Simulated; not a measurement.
By hand: surface energy of the Re(0001) slab, the mean of its two faces

We look at the surface energy of the Re(0001) slab, the mean of its two faces. Reaction: 12 Re (hcp) → cell A.

A: a slab of Re (hcp, P6₃/mmc) cut along (0001), 12 atoms, hexagonal cell of 2.78 Å (6.7 Å²), symmetry P-3m1 within 0.02 Å, 24.5 Å thick under 16 Å of vacuum, in-plane vectors held at the crystal's; planes from bottom to top: Re × 12; all atoms within 0.5 Å of the crystal's sites, in a cell too small to show a reconstruction; spin state with PBE: run without spin.

Setting: static, neutral cells (PAW) whose structures rest at the PBE level. The program runs with its PAW set soft_1. Other levels take these structures. The lattices are those relaxed with PBE, so at other levels the solids can be strained, which adds to the spread. A dispersion term (D3(BJ), or D4 for r2SCAN) was computed beside these levels and is taken off wherever the name lacks it. Space groups of crystals are read within 0.01 Å. Spin-orbit coupling is left out.

Total energies of the cells in eV, at zero smearing width. They compare only within one column; the weights balance every element.

```
cell              atoms  weight         r2SCAN      r2SCAN+D4
----------------  -----  ------  -------------  -------------
A: Re(0001) slab     12      +1  -130580.18072  -130582.51209
Re (hcp)              2      −6   -21763.74972   -21764.17836
```

r2SCAN: (-130580.18072) − 6 × (-21763.74972) = 2.3176 eV; dividing by 2 × 6.676 Å² and converting at 16.022 J/m² per eV/Å² gives 2.78 J/m².

r2SCAN+D4: (-130582.51209) − 6 × (-21764.17836) = 2.5581 eV; dividing by 2 × 6.676 Å² and converting at 16.022 J/m² per eV/Å² gives 3.07 J/m².
